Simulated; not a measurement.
We consider SrSnO3 (I4/mcm, No. 140, 10 atoms in the cell; start mp-12867; another space group than a measured phase of this formula), described by PBEsol (PAW).

Settings: plane-wave cutoff 500 eV, 10×10×10 k mesh, gaussian smearing 0.02 eV, scalar-relativistic PAW data made under PBE.

Cell (relaxed at this level):

SnSrO3 is modelled in the tetragonal space group I4/mcm (No. 140), Pearson symbol tI20. Lattice parameters: a = 5.661 Å, b = 5.661 Å, c = 8.243 Å, α = 90.00°, β = 90.00°, γ = 90.00°. Sr on 4b is surrounded by 4 O at 2.572 Å and 4 O at 2.830 Å and 4 O at 3.211 Å. Sn on 4c is coordinated by 6 O at 2.054–2.061 Å (octahedral). O1 on 8h sees 2 Sn at 2.054 Å and 2 Sr at 2.572 Å and 2 Sr at 3.211 Å. O2 on 4a is coordinated by 2 Sn at 2.061 Å and 4 Sr at 2.830 Å (octahedral). (Neighbours: up to the widest gap in distance over summed covalent radii, below 1.35, at either atom; cation-cation and far metal-metal contacts left out.)
(The calculation used a cell of 10 atoms; values per cell refer to that cell.)

Task: Estimate the band gap that the calculation returns.

Result: 
- band gap: 1.88 eV (on the SCF k mesh)

Note: the relaxation could not lower the start's symmetry, so the cell can be a saddle point above a distorted one.

Spin–orbit coupling is not included.

Computed values are for the static lattice.

Cost on a shared machine: about 6 core-minutes (a rough figure).

A start named mp-… is a Materials Project structure, which need not be a measured phase.
